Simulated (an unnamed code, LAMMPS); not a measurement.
Ge sphere of 47 atoms, radius 0.65 nm, coherent in Si, 5x5x5 cubic cells at the host's lattice parameter

Cell 27.35 × 27.35 × 27.35 Å, Si953Ge47, 1000 atoms. Prepared with Tersoff's 1989 multicomponent potential (SiCGe.tersoff) (LAMMPS): minimisation. 

That structure was relaxed on with PBE, support functions at accuracy medium on the grid of 370 eV (unnamed code). Basis: localised support functions (accuracy medium) on a full density matrix. k-points: zone centre alone; occupations: Fermi-Dirac, 0.010 eV; spin polarisation not allowed. No spin-orbit coupling.

What does DFT change in the classical structure?

Over 3 steps, atoms move by 0.006 Å root mean square, 0.02 Å at most.
```
quantity                                                     classical minimum  after DFT steps
-----------------------------------------------------------  -----------------  ---------------
4-fold atoms (%)                                                         100.0            100.0
spread of bond angles (°)                                                  0.6              0.6
```
